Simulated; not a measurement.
# ZnSe, element substitutions

Base system: ZnSe in the zinc blende structure (space group F-43m, No. 216; a = 5.6335 Å).

Each row replaces one element on all its sites; cell and atoms are relaxed.

Levels (PAW): PBEsol (420 eV, no SOC); r2SCAN (500 eV, no spin-orbit coupling).

Band gaps by level, all at the geometries relaxed with PBEsol:

```
case      PBEsol   r2SCAN
-------  -------  -------
base     1.24 eV  1.94 eV
Se → Pd     zero     zero
Se → Br     zero     zero
Se → S   2.09 eV      [?]
```

Q: What belongs in the blanks?

A: 
- Se → S, r2SCAN: 2.79 eV

Single points use the geometry relaxed with PBEsol. No phonon test of stability was made. As relaxed here, ZnPd and ZnBr are hypothetical phases, not in the database extracts checked. All final runs are without spin polarisation. An odd electron count without spin: ZnBr.
